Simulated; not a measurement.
The cell is built on a prototype and need not be the phase stable at ambient conditions.

By PBEsol, the system below comes out a metal.

Without scattering a metal conducts by its projected Fermi surface.

Data:

```yaml
crystal:
  lattice:
    - [3.08814, 0.00000, 0.00000]
    - [0.00000, 5.63101, 0.00000]
    - [0.00000, 0.00000, 3.08814]
  atoms:
    - { symbol: Cr, position: [0.00000, 0.00000, 0.00000] }
    - { symbol: Cr, position: [0.50000, 0.00000, 0.50000] }
    - { symbol: Cr, position: [0.00000, 0.64370, 0.50000] }
    - { symbol: Cr, position: [0.50000, 0.35630, 0.00000] }
    - { symbol: C, position: [0.00000, 0.28321, 0.50000] }
    - { symbol: C, position: [0.50000, 0.71679, 0.00000] }
```

Space group of this cell: P4/nmm. The cell was relaxed by PBE-D3(BJ); by PBEsol its mean pressure is -2.6 GPa.

Signs of the converged moments (0: under 0.4 μB), in the order of the atoms: 0 0 0 0 0 0.

The current flows along the normal of the first two printed cell vectors. No spin-orbit coupling; the value is a mean over 0.1 eV about the Fermi level. The run is spin-polarised; it started from ferromagnetic moments, which vanished, so the state is non-magnetic. It was not compared with other magnetic orders.

Problem. Give the ballistic conductance per area that the program with PBEsol yields.

Solution. 0.96 × 10¹⁵ S/m² for both spins.
